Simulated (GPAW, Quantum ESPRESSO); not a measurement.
A GPAW input for a self-consistent single point of NiH₂O₂ (P1, 5 atoms in the cell) (DFT PBEsol, plane waves, GPAW PAW datasets PBEsol (made by gpaw-setup)):

```python
from ase import Atoms
from ase.units import GPa
from gpaw import GPAW, PW, FermiDirac

atoms = Atoms(['Ni', 'H', 'H', 'O', 'O'],
              cell=[[3.125120, 0.000000, 0.000000],
                    [-1.562560, 2.706433, 0.000000],
                    [0.000000, 0.000000, 4.473450]],
              scaled_positions=[[0.014438, 0.001699, -0.003391],
                                [0.311729, 0.657126, 0.547909],
                                [0.672184, 0.348332, 0.454148],
                                [0.352647, 0.684554, 0.773528],
                                [0.649003, 0.308290, 0.227806]],
              pbc=True)

atoms.set_initial_magnetic_moments([2.0, 0.0, 0.0, 0.0, 0.0])

calc = GPAW(spinpol=True,
            mode=PW(950),
            xc='PBEsol',
            kpts={'size': (6, 6, 4), 'gamma': True},
            occupations=FermiDirac(0.02),
            nbands=-6,
            convergence={'density': 1e-05, 'bands': -4},
            symmetry={'symmorphic': False, 'tolerance': 0.0005},
            maxiter=100,
            txt='-')

atoms.calc = calc

energy = atoms.get_potential_energy()
print('Energy (eV):', round(energy, 6))
forces = atoms.get_forces()
print('Forces (eV/Ang):')
print(forces.round(5))
stress = atoms.get_stress()
print('Stress (GPa, Voigt):', (stress / GPa).round(4))
```

Write the same calculation as an input for Quantum ESPRESSO.

One input that does it (others would too):

```fortran
&control
  calculation = 'scf',
  prefix = 'ni(ho)2',
  outdir = './tmp',
  pseudo_dir = './',
  tprnfor = .true.,
  tstress = .true.,
/
&system
  ibrav = 0,
  nat = 5,
  ntyp = 3,
  ecutwfc = 50,
  ecutrho = 400,
  occupations = 'smearing',
  smearing = 'fd',
  degauss = 0.00147,
  nspin = 2,
  starting_magnetization(1) = 0.111,
/
&electrons
  conv_thr = 1.0e-11,
  mixing_beta = 0.2,
/
ATOMIC_SPECIES
Ni    58.6934  ni_pbesol_v1.4.uspp.F.UPF
H      1.0080  h_pbesol_v1.4.uspp.F.UPF
O     15.9990  o_pbesol_v1.2.uspp.F.UPF
CELL_PARAMETERS angstrom
   3.125120000     0.000000000     0.000000000
  -1.562560000     2.706433000     0.000000000
   0.000000000     0.000000000     4.473450000
ATOMIC_POSITIONS crystal
Ni    0.014438000    0.001699000   -0.003391000
H     0.311729000    0.657126000    0.547909000
H     0.672184000    0.348332000    0.454148000
O     0.352647000    0.684554000    0.773528000
O     0.649003000    0.308290000    0.227806000
K_POINTS automatic
6 6 4  0 0 0
```

Basis settings and potentials, where a program has them, do not carry over. This input uses DFT, PBEsol, plane waves, GBRV 1.5 ultrasoft (PBESOL) pseudopotentials.

The starting cell comes from a database of computed structures (which also holds hypothetical and non-ambient phases and stackings), without a prior relaxation at this level. For this run, on top of that: atoms moved at random.
